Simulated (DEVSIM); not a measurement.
System: TiN/Al2O3/SiO2/p-Si capacitor, at 300 K.

Layer 1 from the left is Al2O3, thickness (nm) 3.40. Layer 2 from the left is SiO2, thickness (nm) 1.30. Layer 3 from the left is Si, thickness (nm) 9700, Na (cm⁻³) 3.5e15.

Metal gate on the left, work function 4.7 eV. Fixed charge at the semiconductor interface 2.8e12 cm⁻² (in units of +e); interface traps 6e10 cm⁻² eV⁻¹, uniform in energy, neutral level at 0.5 of the gap above the valence band.

This is a model device: material constants are rounded textbook-type values typed into the input, and sizes, dopings and lifetimes were drawn at random. Values at 300 K.

Al2O3: gap (eV) 6.8, affinity (eV) 1.35, permittivity 9. SiO2: gap (eV) 9, affinity (eV) 0.9, permittivity 3.9. Si: gap (eV) 1.124, affinity (eV) 4.05, permittivity 11.7, Nc (cm⁻³) 2.86e19, Nv (cm⁻³) 3.1e19.

Simulated with DEVSIM: 1D Poisson equation in equilibrium, Boltzmann statistics, complete ionisation; no quantum confinement or tunnelling. Metal contacts follow the ideal Schottky-Mott rule: no Fermi-level pinning, no interface dipoles.

**Question.** What does the simulation give for the threshold voltage (band bending 2φF), the flat-band voltage, the minimum of the low-frequency capacitance?

**Answer.** threshold voltage (band bending 2φF) 0.08 V; flat-band voltage -0.60 V; minimum of the low-frequency capacitance 0.0327 μF/cm².
